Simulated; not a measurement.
**Carrier properties of MgS under load (space group R-3m)**

Input:

```
MgS
1.0
   -0.02899     2.58002     2.58002
    2.58002    -0.02899     2.58002
    2.58002     2.58002    -0.02899
Mg S
1 1
Direct
  0.00000   0.00000   0.00000
  0.50000   0.50000   0.50000
```

Calculation: r2SCAN with spin-orbit coupling, rigid bands (plane waves, PAW). Condition of this run: uniaxial stress along [111] of 2 GPa (compression positive) (the target of the relaxation). Cell: cell and atoms relaxed with r2SCAN, then loaded as said.

- band gap: 3.36 eV
- electron conductivity mass (300 K, dilute): 0.37 mₑ
- hole conductivity mass (300 K, dilute): 0.79 mₑ
- effective density of states N_c (300 K): 1.7e19 cm⁻³
- effective density of states N_v (300 K): 3.1e19 cm⁻³
- density-of-states mass, electrons: 0.78 mₑ
- density-of-states mass, holes: 1.16 mₑ
- Seebeck coefficient, n-type 1e19 cm⁻³, 300 K: -265 μV/K
- best n-type power factor at 300 K for τ = 10 fs (along a cube axis; densities from 1e16 to 1e21 cm⁻³ tried, whether or not they can be reached): 7.5 μW/(cm·K²) at 1e20 cm⁻³
- Seebeck coefficient, p-type 1e19 cm⁻³, 300 K: 340 μV/K

Conductivity masses and Seebeck coefficients are given along the cube axes, which stay equivalent under this load; conduction along [111] differs from that across it, slightly for electrons and strongly for holes, which conduct better along [111].

Rigid bands; masses and Seebeck coefficients take one relaxation time τ for all states and one kind of carrier; polarons and phonon drag are left out.
